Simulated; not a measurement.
We consider rock-salt CeN, described by r²SCAN (plane waves, PAW).

Run with plane-wave cutoff 560 eV, 20×20×20 k mesh, Fermi–Dirac smearing 0.05 eV, spin-polarised with parallel moments, scalar-relativistic PAW data made under PBE.

Equation-of-state points:

```csv
V (Å³/atom),E − E_lowest (meV/atom),P (GPa)
15.402,24.82,8.58
15.730,10.59,5.39
16.058,2.54,2.53
16.385,0.00,0.00
16.713,2.37,-2.28
17.041,9.21,-4.37
17.369,20.14,-6.29
```

Question: Fit the third-order Birch–Murnaghan equation and give B0 and B′.

Answer: V0 = 16.385 Å³/atom, B0 = 121 GPa, B′ = 4.2 (fit to the energies at full precision).

Measured, for comparison: bulk modulus 135 ± 1 GPa (room temperature, no zero-point or thermal correction, our sources range from 135 to 156; as tabulated in Nielsen et al. (2017), arXiv:1701.04237). Computed (rounded) less measured: bulk modulus not scored (sources differ).

Note: the magnetic order was assumed, not searched for or taken from measurement; the 4f shell is treated without U or exact exchange, so its levels and filling can be wrong.

Spin–orbit coupling is not included; it can open a gap where bands touch, and shift volumes and moduli.

Computed values are for the static lattice.

It cost roughly 20 core-minutes of CPU time.
